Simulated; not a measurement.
**O vacancy (broken-bond start) in beta Ga2O3**

These are PBE, PAW (plane waves to 420 eV) values and carry that method's errors. The supercell holds 120 host sites (1×3×2 repeats of a cell of 20 atoms), with a 2×2×2 shifted k-point sampling for the final energies. Sites at the start: the O(1) site; a neighbour pushed 0.95 Å away from the vacancy. Charged cells carry a point-charge image correction with potential alignment at far atoms. Dielectric constants: PBE linear response of the host. Host gap at this level: 2.01 eV. These values are not converged in cell size to better than tenths of an eV. PBE underestimates the host's gap, which shifts levels and can delocalise carriers. Spin–orbit coupling is left out. Each state is the lowest found from its start.

Formation energies E_f are given with the Fermi level at the valence-band maximum. Chemical conditions: Ga-rich (Δμ(O) = -3.04 eV; only phases computed here count, gases as isolated molecules at 0 K); O-rich (Δμ(O) = 0.00 eV; only phases computed here count, gases as isolated molecules at 0 K). Reference phases: O: O2 molecule in a box.

Charges with a result: +2, +1, 0. Others weren't obtained, and one of them could lie lower, also by skipping a charge.

```csv
charge,moment (μB),point group,largest move off a lattice site (Å),image correction with alignment (eV),"E_f, Ga-rich (eV)","E_f, O-rich (eV)"
+2,not spin-polarised,Cs,0.81,0.34,-1.47,1.57
+1,1.0,Cs,0.22,0.07,-0.09,2.94
0,not spin-polarised,Cs,0.25,0.00,0.81,3.84
```

Point groups are those of the whole cell at tolerances of 0.03 and 0.1 Å ("near" where only the looser one holds); none is given for unsettled states.

Not the lowest form: the same atoms on another site or from another start ended lower, by 0.92 eV at charge +2. The levels below are those of this configuration alone.

Transition levels above the valence-band maximum: ε(+2/+1) = 1.37 eV; ε(+1/0) = 0.90 eV.

Flagged in the runs: a host whose relaxation on this sampling wasn't shown to rest.
